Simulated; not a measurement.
What x(Re) = 0.5, 12 atoms, P-3m1 does to WS2

Consider WS2 in the 2H-MoS2 type structure (space group P6_3/mmc, No. 194; a = 3.154 Å, c = 12.137 Å; layered, stacked along the Cartesian z axis).

The other end (x = 1) is ReS2 (space group P6_3/mmc, No. 194; a hypothetical phase, not in the database extracts checked; layered, stacked along the Cartesian z axis): 16.69 Å³/atom, gap zero; this end may not be an ambient phase.

It is then changed as follows: Re replaces 50.0 % of the W, ordered in a cell of 12 atoms (starting symmetry P-3m1) and fully relaxed.

Computed with PBE-D3(BJ) (plane waves to 420 eV, PAW, scalar-relativistic without spin-orbit coupling). Settings: 17×17×2 k-points, 0.05 eV Fermi–Dirac smearing, for the changed cell.

- Volume per atom = 17.15 Å³ (base 17.43 Å³)
- Density = 8.04 g/cm³ (base 7.88 g/cm³)
- Shortest interatomic distance = 2.379 Å (base 2.407 Å)
- Band gap = zero (base 0.88 eV)
- Mixing energy = 0.00 eV/atom (to 0.01 eV only: unlike meshes or grids) (against an end that may be hypothetical)
- Deviation of the volume from the linear (Vegard-type) interpolation = +0.5 %
- Mean first-shell distances = W–S 2.407 Å (end compound 2.407 Å), Re–S 2.397 Å (end compound 2.400 Å)

Cost of the whole job for the changed cell (relaxation, final SCF and bands): about 7 core-minutes (a rough figure).

Each cell is one ordered arrangement of few atoms, which overstates ordering effects compared with a random alloy. With W present, leaving out spin-orbit coupling can change the band edges. No phonon test of stability was made. All final runs are without spin polarisation. ReWS4 and ReS2 have a high density of states at the Fermi level and may be magnetic at this level.

The program is a quantum-chemistry and plane-wave code.
